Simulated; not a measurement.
Starting geometry of a relaxation of a model of amorphous In9Ga9Zn9O38Ge, as a machine-learned potential (CHGNet) left it. It is a model cell: composition and starting density were chosen by hand, and all elements were melted together.

```
Ga9In9Zn9GeO38
1.0
    9.42611     0.00000     0.00000
    0.00000     9.42611     0.00000
    0.00000     0.00000     9.42611
In Ga Zn O Ge
9 9 9 38 1
Direct
  0.38830   0.38930   0.76603
  0.12115   0.90733   0.28619
  0.68673   0.28390   0.00310
  0.04612   0.79574   0.90316
  0.97768   0.01442   0.60272
  0.64398   0.16843   0.36015
  0.43187   0.49117   0.43839
  0.61438   0.07416   0.70428
  0.12751   0.58158   0.26384
  0.30648   0.12520   0.47066
  0.08014   0.15755   0.98792
  0.10489   0.36069   0.57068
  0.99623   0.41257   0.84171
  0.33736   0.35819   0.11280
  0.83137   0.62494   0.05672
  0.72985   0.48656   0.28491
  0.72098   0.83003   0.39850
  0.00294   0.24683   0.27395
  0.21834   0.76160   0.60024
  0.82175   0.99347   0.11322
  0.73281   0.37117   0.62208
  0.93241   0.65817   0.54857
  0.61261   0.88951   0.95912
  0.43244   0.74698   0.26347
  0.38669   0.68987   0.94889
  0.27622   0.98753   0.78909
  0.39977   0.05399   0.10268
  0.26113   0.75194   0.39325
  0.00318   0.80030   0.67918
  0.09316   0.54031   0.48647
  0.92205   0.85420   0.41749
  0.61518   0.66557   0.34459
  0.12662   0.75941   0.12089
  0.46368   0.01557   0.85132
  0.81175   0.28712   0.25533
  0.63623   0.85223   0.58526
  0.68167   0.96956   0.26633
  0.06800   0.02371   0.84576
  0.58877   0.70807   0.85976
  0.21201   0.99513   0.58759
  0.83191   0.81424   0.00916
  0.93012   0.28517   0.97320
  0.06553   0.19654   0.45555
  0.13909   0.36584   0.19731
  0.96675   0.58334   0.92088
  0.63044   0.38907   0.43243
  0.25587   0.76924   0.80853
  0.35987   0.52639   0.23852
  0.89522   0.59109   0.24681
  0.37424   0.48338   0.96300
  0.68468   0.49506   0.08390
  0.92761   0.36649   0.66625
  0.31204   0.32550   0.53497
  0.78378   0.12205   0.56758
  0.51082   0.24218   0.15793
  0.28876   0.05291   0.28993
  0.49700   0.11288   0.51480
  0.72148   0.07185   0.94372
  0.44552   0.84620   0.08933
  0.17076   0.35922   0.76619
  0.75102   0.58619   0.61844
  0.59930   0.30821   0.77742
  0.00848   0.07351   0.16376
  0.44659   0.58709   0.63768
  0.27046   0.19407   0.00735
  0.60779   0.68905   0.67771
```

All values below come from PBE, scalar-relativistic without spin-orbit coupling (plane waves to 420 eV, PAW). Sampling: the zone centre alone; Fermi-Dirac width 0.02 eV; no spin polarisation. The cell may change its shape at fixed volume.

Neighbours within In-In 3.12 Å, In-Ga 2.90 Å, In-Zn 2.90 Å, In-O 2.84 Å, In-Ge 2.88 Å, Ga-Ga 2.68 Å, Ga-Zn 2.68 Å, Ga-O 2.30 Å, Ga-Ge 2.66 Å, Zn-Zn 2.68 Å, Zn-O 2.62 Å, Zn-Ge 2.66 Å, O-O 1.58 Å, O-Ge 2.23 Å, Ge-Ge 2.81 Å count as bonded. Two cations that share two anions don't count as bonded, nor two that share one unless they lie closer than In-In 3.04 Å, In-Ga 2.82 Å, In-Zn 2.82 Å, In-Ge 2.80 Å, Ga-Ga 2.61 Å, Ga-Zn 2.61 Å, Ga-Ge 2.59 Å, Zn-Zn 2.61 Å, Zn-Ge 2.59 Å, Ge-Ge 2.57 Å.

### Question
What does the relaxation do?

### Answer
The energy falls by 6 meV/atom in 14 steps, and the largest force component goes from 0.37 to 0.024 eV/Å. The calculation finished and met its thresholds. Stress components of up to 2.4 GPa stay. Mean coordination at one set of cut-offs (metal atoms count anions alone where O, N, F or Cl are present): In 5.67 to 5.67, Ga 4.33 to 4.33, Zn 4.33 to 4.56, O 3.50 to 3.55, Ge 4.00 to 4.00.

### Question
Which 12 atoms move most, and how (Å, apart from the cell's own change and a common shift)?

### Answer

```json
[
 {"atom": "Zn22", "dx": "-0.03", "dy": "-0.37", "dz": "0.45"},
 {"atom": "O52", "dx": "0.06", "dy": "0.40", "dz": "-0.10"},
 {"atom": "O31", "dx": "0.06", "dy": "0.31", "dz": "-0.10"},
 {"atom": "O54", "dx": "0.07", "dy": "0.13", "dz": "0.25"},
 {"atom": "O30", "dx": "0.19", "dy": "0.12", "dz": "0.09"},
 {"atom": "O61", "dx": "-0.20", "dy": "-0.11", "dz": "0.06"},
 {"atom": "Zn19", "dx": "-0.06", "dy": "-0.18", "dz": "-0.06"},
 {"atom": "O42", "dx": "-0.01", "dy": "-0.04", "dz": "-0.16"},
 {"atom": "O56", "dx": "-0.06", "dy": "0.14", "dz": "-0.07"},
 {"atom": "Zn21", "dx": "0.04", "dy": "-0.15", "dz": "0.06"},
 {"atom": "O60", "dx": "0.02", "dy": "-0.15", "dz": "-0.06"},
 {"atom": "In6", "dx": "-0.09", "dy": "0.01", "dz": "-0.12"}
]
```
